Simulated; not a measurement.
Defect migration in TiAl3 (I4/mmm): Ti vacancy, neutral cell. The step: a nearby Ti atom hops onto the vacant site; the atom moves 3.85 Å along (-1.00, 0.00, 0.00) of the unit cell; the moving atom starts with neighbours 4 Al at 2.72, 8 Al at 2.88 Å and ends with 4 Al at 2.72, 8 Al at 2.88 Å. DFT values are from the program (plane-wave PAW, 420 eV unless said) in a cell of 72 host sites, spin-restricted, static, with no finite-size correction. Forms of the defect that were not tried may lie lower. For the PBE band: the saddle point's order was not checked, and it lies on a symmetry element of the cell, where a band can be held.

```json
[
 {"Level": "CHGNet universal potential (has no charge state), its own band", "Forward barrier (eV)": "2.48", "Cost of the band or of the saddle's single point": "-"},
 {"Level": "PBE, a 2×2×2 k-point mesh shifted by half a step, band relaxed", "Forward barrier (eV)": "5.93", "Cost of the band or of the saddle's single point": "around 40 core-minutes (rough)"},
 {"Level": "PBE, a 3×3×4 k-point mesh shifted by half a step, same geometries", "Forward barrier (eV)": "5.84", "Cost of the band or of the saddle's single point": "around 6 core-minutes (rough)"},
 {"Level": "r2SCAN at 500 eV, a 2×2×2 k-point mesh shifted by half a step, same geometries", "Forward barrier (eV)": "[?]", "Cost of the band or of the saddle's single point": "very roughly 4 core-minutes"}
]
```

Q: Complete the blanks.

A: 
- r2SCAN at 500 eV, a 2×2×2 k-point mesh shifted by half a step, same geometries, Forward barrier (eV): 6.22

The program is a code for electronic structure.
